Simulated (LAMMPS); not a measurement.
An MD run on ZrO2 (fluorite), 324 atoms, at 300 K and 0 GPa, heated as the crystal.

All values are model results, not measurements: classical MD, Buckingham potential of Woodley, Battle, Gale and Catlow, Phys. Chem. Chem. Phys. 1, 2535 (1999), used with rigid ions (no shells), PPPM sums, short-range terms cut at 10 Å, modified for these runs by an r^-4 repulsive force inside the short-range force's maximum (LAMMPS).

| frequency (THz) | spectral density (1/THz), total | spectral density (1/THz), O | spectral density (1/THz), Zr |
|---|---|---|---|
| 1.640 | 0.0001 | 0.0000 | 0.0000 |
| 2.370 | 0.0001 | 0.0000 | 0.0000 |
| 3.099 | 0.0022 | 0.0006 | 0.0015 |
| 3.828 | 0.0163 | 0.0046 | 0.0117 |
| 4.558 | 0.0006 | 0.0002 | 0.0003 |
| 5.287 | 0.0209 | 0.0048 | 0.0161 |
| 6.016 | 0.0294 | 0.0033 | 0.0261 |
| 6.745 | 0.0221 | 0.0061 | 0.0161 |
| 7.474 | 0.0514 | 0.0093 | 0.0421 |
| 8.203 | 0.0861 | 0.0152 | 0.0709 |
| 8.933 | 0.0871 | 0.0290 | 0.0581 |
| 9.662 | 0.0404 | 0.0203 | 0.0201 |
| 10.39 | 0.0361 | 0.0093 | 0.0268 |
| 11.12 | 0.0783 | 0.0219 | 0.0563 |
| 11.85 | 0.0817 | 0.0348 | 0.0468 |
| 12.58 | 0.0652 | 0.0471 | 0.0181 |
| 13.31 | 0.0666 | 0.0572 | 0.0095 |
| 14.04 | 0.0336 | 0.0282 | 0.0054 |
| 14.77 | 0.0177 | 0.0134 | 0.0043 |
| 15.49 | 0.0345 | 0.0289 | 0.0057 |
| 16.22 | 0.0667 | 0.0573 | 0.0094 |
| 16.95 | 0.0364 | 0.0332 | 0.0032 |
| 17.68 | 0.0213 | 0.0209 | 0.0004 |
| 18.41 | 0.0218 | 0.0214 | 0.0004 |
| 19.14 | 0.0232 | 0.0229 | 0.0003 |
| 19.87 | 0.0488 | 0.0485 | 0.0003 |
| 20.60 | 0.0541 | 0.0537 | 0.0004 |
| 21.33 | 0.0312 | 0.0309 | 0.0003 |
| 22.06 | 0.0296 | 0.0294 | 0.0002 |
| 22.79 | 0.0120 | 0.0118 | 0.0001 |
| 23.52 | 0.0181 | 0.0178 | 0.0002 |
| 24.24 | 0.0362 | 0.0354 | 0.0008 |
| 24.97 | 0.0258 | 0.0252 | 0.0006 |
| 25.70 | 0.0166 | 0.0160 | 0.0006 |
| 26.43 | 0.0088 | 0.0083 | 0.0005 |
| 27.16 | 0.0124 | 0.0120 | 0.0004 |
| 27.89 | 0.0411 | 0.0371 | 0.0039 |
| 28.62 | 0.0116 | 0.0110 | 0.0006 |
| 29.35 | 0.0336 | 0.0307 | 0.0029 |
| 30.08 | 0.0167 | 0.0147 | 0.0020 |
| 30.81 | 0.0102 | 0.0088 | 0.0015 |
| 31.54 | 0.0124 | 0.0106 | 0.0018 |
| 32.27 | 0.0039 | 0.0034 | 0.0005 |
| 32.99 | 0.0063 | 0.0050 | 0.0013 |
| 33.72 | 0.0008 | 0.0006 | 0.0001 |
| 34.45 | 0.0003 | 0.0002 | 0.0000 |
| 35.18 | 0.0002 | 0.0002 | 0.0000 |
| 35.91 | 0.0002 | 0.0001 | 0.0000 |

The data show:
- state found: crystal; no diffusion seen in 21 ps
- mean frequency of the velocity spectrum: 15.7 THz
- effect of the cell size: the periodic cell of 324 atoms (15.2 Å wide) holds only a few long-wave acoustic modes, so the nearly empty range below 3 THz and the dip at 4.558 THz aren't gaps of the bulk crystal, and part of the fine structure higher up also comes from the small cell

Caution: the potential ionic pair potential woodley1999 is fitted for structure prediction of static crystals. Caution: in nature the stable form of ZrO2 at 300 K and this pressure is monoclinic, not fluorite, and short runs keep a crystal in its starting form.
